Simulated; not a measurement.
Base system: AlSb in the zinc blende structure (space group F-43m, No. 216; a = 6.157 Å).

Now apply this change: cell and atoms relaxed at a pressure of 0.7 GPa.

Levels (PAW): PBEsol (420 eV, no spin-orbit coupling); r2SCAN (500 eV, spin-orbit coupling left out); HSE06 (420 eV, spin-orbit coupling left out).

At the geometry relaxed with PBEsol, these levels gave the following band gaps, in shuffled order: (a) 1.12 eV, (b) 1.75 eV, (c) 1.48 eV.

Question: Match each gap to its level.

Answer: (a) PBEsol; (b) HSE06; (c) r2SCAN.

Single points use the geometry relaxed with PBEsol. The hybrid gap comes from the SCF mesh plus the semilocal run's edge points and a few special points and is an upper bound. Spin-orbit coupling, missing from the scalar runs, can matter with Sb. Load acts through the strain it causes; cell and atoms are relaxed under it. No phonon test of stability was made.
